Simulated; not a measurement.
Worked example: self-consistent single point of a (001) slab of CdSe (cut from a parent of space group no. 216; 8 atoms in the cell) in the unnamed code.

Computed with LDA (PW92), harder PAW files (source: dft) made with PBE (plane waves; the unnamed code).

```
CdSe
1.0
    4.34202     0.00000     0.00000
   -4.34202     4.34202     0.00000
    0.00000     0.00000    20.74600
Cd Se
4 4
Direct
  0.00542   0.99598   0.46307
  0.99109   0.49676   0.31479
  0.99540   0.99726   0.75839
  0.00568   0.50076   0.61272
  0.50856   0.50278   0.24087
  0.50481   0.00685   0.38881
  0.48782   0.49291   0.53775
  0.50122   0.00669   0.68358
```

Reference input (self-consistent single point, DFT, LDA (PW92), plane waves, harder PAW files (source: dft) made with PBE): basis.ecutwfc = 580 eV; kpoints.mp_grid.grid = 6 4 1; hamiltonian.xc = lda; hamiltonian.pseudopotentials = {kind: paw, source: dft}; scf.occupations.method = cold; scf.occupations.width = 0.1 eV. This run's input differs from it in these lines:

Unnamed-code input:
```diff
@@ -16,3 +16,3 @@
 basis:
-  ecutwfc: 580.0
+  ecutwfc: 1160.0
 kpoints:
```

Log, with long lists cut:

```
SCF iter   1: F=—  HF=-54014.126175 eV  |F-HF|=—  |Δ(HF+E_count)|=         —  Δρ=2.88e-2  dr2=2.45e1  ethr=3.10e-3  ⟨swp⟩=6.4  Hψ=4445  notcnv=0  defer=39
all-band conjugate gradients solve this SCF's bands
preconditioner: auto → Resta (q_TF=auto, 2.310 Å⁻¹)
SCF iter   2: F=—  HF=-54019.748220 eV  |F-HF|=—  |Δ(HF+E_count)|=    5.62e0  S|Δr|=   1.53e-7  Δρ=5.07e-2  dr2=2.91e2  ethr=3.10e-3  ⟨swp⟩=3.1  Hψ=2023  notcnv=0  defer=131  recentre
   [... lines left out ...]
SCF iter  17: F=—  HF=-54010.805133 eV  |F-HF|=—  |Δ(HF+E_count)|=   3.21e-7  S|Δr|=    0.00e0  Δρ=8.69e-6  dr2=9.24e-7  ethr=2.75e-9  ⟨swp⟩=2.0  Hψ=1404  notcnv=0  defer=119
SCF iter  18: F=—  HF=-54010.805132 eV  |F-HF|=—  |Δ(HF+E_count)|=   1.56e-7  S|Δr|=    0.00e0  Δρ=5.02e-6  dr2=2.19e-7  ethr=6.42e-10  ⟨swp⟩=2.0  Hψ=2007  notcnv=0  defer=119
SCF iter  19: F=-54010.805132 eV  HF=-54010.805132 eV  |F-HF|=4.01e-8  |Δ(HF+E_count)|=   4.12e-8  S|Δr|=    0.00e0  Δρ=1.89e-6  dr2=4.86e-8  ethr=6.94e-11  ⟨swp⟩=14.7  Hψ=6131  notcnv=0
SCF 1 converged in 19 iterations: F = -54010.805132 eV  dr2 = 4.86e-8
Stability not checked (fill_not_monotonic)
the last check of whether an eigenvalue changes by more than its tolerance under the output density was not made (no_room)
Free energy (F): -54010.805132 eV
Internal energy: -54010.804630 eV  (E = F + TS)
E sigma→0 (E₀):  -54010.804965 eV
Entropy (-TS):   -0.000502 eV (-0.063 meV/atom)
Fermi energy:    2.182604 eV
--- Forces (eV/Å), atoms counted from 1 ---
  atom   1  Cd    -0.19761835    -0.04093458    -0.27897142
  atom   2  Cd     0.14586658     0.18158426    -0.44748692
   [... lines left out ...]
  atom   8  Se     0.07197880    -0.16855750     0.54248338
--- Stress (GPa, compression-positive) ---
       -2.477489      -0.006148      -0.087903
       -0.006148      -1.702204      -0.122813
       -0.087903      -0.122813      -1.582920
  P = ⅓ Tr σ = -1.9209 GPa (-19.209 kbar)
  The stress holds the Pulay correction. Without it, at fixed plane waves, as pw.x and ABINIT print it: P = -1.9211 GPa
```

The run converged in 19 iterations. Against the reference run the free energy drops by 1.4 meV/atom and the largest force stays at 0.677 eV/Å.

The starting cell comes from a database of computed structures (which also holds hypothetical and non-ambient phases and stackings), without a prior relaxation at this level. The slab is cut from that crystal, and its faces are unrelaxed. Its atoms were displaced at random. Spin polarisation is off, though cut faces can carry moments; the slab shows no gap. The two faces of this cut differ, and no dipole correction was used.

Cost on one core of a shared machine: roughly 4 min.
